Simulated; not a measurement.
Consider a 32-atom cell of (Ga,In)(As,P) started in the zinc blende structure, site fractions Ga 0.812, In 0.188, As 0.750, P 0.250, short-range order -0.23 among the nearest mixed sites of the first mixed sublattice (0 is random, a negative value favours unlike neighbours), space group R3m at the end, an ordered arrangement that its symmetry holds. Its start:

```yaml
crystal:
  lattice:
    - [-5.77315, 5.77266, 5.77315]
    - [5.77266, -5.77315, 5.77315]
    - [5.77365, 5.77365, -5.77365]
  atoms:
    - { symbol: Ga, position: [0.00988, 0.25667, 0.75919] }
    - { symbol: Ga, position: [0.99333, 0.50321, 0.50252] }
    - { symbol: Ga, position: [0.01237, 0.76237, 0.26332] }
    - { symbol: Ga, position: [0.25000, 0.00000, 0.74033] }
    - { symbol: Ga, position: [0.99043, 0.00000, 0.99720] }
    - { symbol: Ga, position: [0.25000, 0.23763, 0.50096] }
    - { symbol: In, position: [0.25000, 0.50008, 0.24261] }
    - { symbol: Ga, position: [0.50667, 0.75988, 0.75919] }
    - { symbol: Ga, position: [0.25000, 0.74043, 0.99720] }
    - { symbol: Ga, position: [0.48763, 0.00000, 0.50096] }
    - { symbol: Ga, position: [0.50957, 0.25957, 0.25676] }
    - { symbol: In, position: [0.74992, 0.49992, 0.74253] }
    - { symbol: Ga, position: [0.49012, 0.49679, 0.99931] }
    - { symbol: Ga, position: [0.75321, 0.74333, 0.50252] }
    - { symbol: In, position: [0.75008, 0.00000, 0.24261] }
    - { symbol: Ga, position: [0.74679, 0.24012, 0.99931] }
    - { symbol: P, position: [0.25000, 0.50009, 0.98747] }
    - { symbol: As, position: [0.25000, 0.75237, 0.74970] }
    - { symbol: P, position: [0.25000, 0.00000, 0.50194] }
    - { symbol: As, position: [0.49763, 0.24763, 0.99733] }
    - { symbol: As, position: [0.25000, 0.23883, 0.24967] }
    - { symbol: As, position: [0.48874, 0.50025, 0.75005] }
    - { symbol: As, position: [0.51151, 0.76126, 0.51131] }
    - { symbol: P, position: [0.75009, 0.00000, 0.98747] }
    - { symbol: As, position: [0.48883, 0.00000, 0.24967] }
    - { symbol: As, position: [0.75025, 0.23874, 0.75005] }
    - { symbol: P, position: [0.74991, 0.49991, 0.48739] }
    - { symbol: As, position: [0.01117, 0.76117, 0.01083] }
    - { symbol: As, position: [0.74975, 0.73849, 0.24980] }
    - { symbol: As, position: [0.00237, 0.00000, 0.74970] }
    - { symbol: As, position: [0.01126, 0.26151, 0.51131] }
    - { symbol: As, position: [0.98849, 0.49975, 0.24980] }
```

The mixing enthalpy is taken against the end members in the zinc blende type, relaxed in the same cell and mesh, weighted by the products of the site fractions.

The numbers are results of PBE (plane waves to 420 eV, PAW), not measurements. Spin–orbit coupling is left out; PBE gaps are too small against experiment. Its k-point mesh 3×3×3, Fermi–Dirac width 0.01 eV.

```tsv
end member	weight	volume per atom (Å³)	PBE gap (eV)
GaAs	0.609	23.70	0.16
GaP	0.203	20.88	1.57
InAs	0.141	29.65	0.00
InP	0.047	26.46	0.44
```

**Question.** Predict the alloy's volume, bond lengths, mixing enthalpy and gap.

**Answer.** 
```
Item                                                                                                   Result
----------------------------------------------------------  -------------------------------------------------
volume per atom                                                                                      23.98 Å³
As–Ga bonds (within 1.22 times the sum of covalent radii)        2.490 Å on average, from 2.476 to 2.503 (39)
Ga–P bonds (within 1.22 times the sum of covalent radii)         2.426 Å on average, from 2.416 to 2.439 (13)
As–In bonds (within 1.22 times the sum of covalent radii)         2.619 Å on average, from 2.618 to 2.620 (9)
In–P bonds (within 1.22 times the sum of covalent radii)          2.565 Å on average, from 2.565 to 2.565 (3)
mixing enthalpy per site of the first mixed sublattice                                                 40 meV
departure of the mean lattice parameter from Vegard's line  under 0.15 %, inside the noise of the relaxations
PBE gap over the mesh and listed points off it                                                        0.21 eV
```
